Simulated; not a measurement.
## SnS: pressure series

Take SnS (space group Cmcm, No. 63; a = 4.055 Å, b = 11.347 Å, c = 4.060 Å; a molecular crystal) as the base.

Cell and atoms are relaxed at each pressure.

The values are results of PBE-D3(BJ) (plane waves to 420 eV, PAW, no spin-orbit coupling), earlier PAW set, not measurements.

Only one of these keeps a band gap. Which?
A. pressure 30 GPa
B. pressure 100 GPa
C. pressure 3 GPa
D. pressure −2 GPa
E. pressure 75 GPa

D, pressure −2 GPa. Computed: pressure −2 GPa: 0.38 eV; pressure 75 GPa: zero; pressure 100 GPa: zero; pressure 3 GPa: zero; pressure 30 GPa: zero

The mesh was chosen for an insulator and is coarse for the gapless case. From pressure 75 GPa on, the axis ratios lie over 15 % from the base's, so the cell there is far from its starting form. Load acts through the strain it causes; cell and atoms are relaxed under it. No phonon test of stability was made. Competing high-pressure phases were not computed. The final runs are not spin-polarised. The program warned that a D3 coordination switch lies within reach, so dispersion energies are less smooth here. The zero or small gap of SnS can change with the level of theory.

The program is a first-principles code.
